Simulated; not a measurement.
Consider MoS2 in the 3R-MoS2 type structure (space group R3m, No. 160; layered, stacked along the Cartesian z axis).

```
CELL_PARAMETERS angstrom
      1.57661     0.91026     5.99789
     -1.57661     0.91026     5.99789
      0.00000    -1.82051     5.99789
ATOMIC_POSITIONS crystal
  Mo 0.00002 0.00002 0.00002
  S  0.75353 0.75353 0.75353
  S  0.57975 0.57975 0.57975
```

Cartesian axes are those of the cell as printed.

Calculations: PBE-D3(BJ)/PAW, scalar-relativistic without spin-orbit coupling, earlier PAW set.

One thing is altered: the cell is stretched by 1.26 % along y with no lateral relaxation; the atoms relax in the strained cell.

Problem. Predict the stress tensor and what it implies for the stiffness.

Solution. Stress of the strained cell less that of the base (GPa, compression positive):
```
  -0.69    0.00    0.00
   0.00   -2.83    0.06
   0.00    0.06   -0.18
```

Then −Δσ_ii/ε with ε = 0.0126 gives secant stiffness values (nonlinear terms included at this strain): C22 ≈ 224 GPa and C12 ≈ 55 GPa.

No phonon test of stability was made.
